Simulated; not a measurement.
# Sn on a Ag site (middle of the slab) in a 3x3 cell of the 1x1 (111) surface of fcc Ag

All values below come from PBE (plane waves to 420 eV, PAW).

Set-up: 36 atoms, 7.1 Å thick at the start (thin: gaps and levels are the slab's own); mesh 4x4x1; 0.1 eV smearing; dipole correction on; 9 atoms held, the rest relaxed; held to the start's symmetry, so lower structures may exist; no spin, no spin-orbit, no U.

```
Quantity                                                                                Value
----------------------------------------------------------------------------------  ---------
formation energy against fcc Ag, beta tin                                           21 kJ/mol
work function of the top face                                                         4.41 eV
change of the work function                                                         -0.033 eV
change of the step from the bottom to the top vacuum level, against the clean slab  -0.075 eV
energy released by relaxation                                                        0.080 eV
largest move of a host atom                                                            0.11 Å
```
